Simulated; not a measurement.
Consider RbBr in the rock salt structure (space group Fm-3m, No. 225; a = 7.0177 Å). Axes: x, y, z lie along the cube axes.

Method: PBE (PAW, without spin-orbit coupling).

For the base:

```
Property               Value
-------------------  -------
Band gap             4.19 eV
Smallest direct gap  4.19 eV
```

It is then changed as follows: a free-standing slab of 1 layer (2 atoms, 2 a layer) is cut normal to the z axis, with 15 Å of vacuum and the in-plane cell held at bulk; forces were under the threshold from the start, so the atoms kept their bulk positions.

Problem. Estimate the effect on the band gap.

Solution. The band gap shrinks by 0.13 eV (4.19 eV → 4.06 eV).

Problem. Predict the new gap character.

Solution. The gap character comes out as indirect, M → Γ.

Problem. Predict the new smallest direct gap.

Solution. The smallest direct gap drops by 0.08 eV (4.19 eV → 4.11 eV).

Whether these cells are dynamically stable was not tested. Labels are those of the standard path for the cell's own space group.
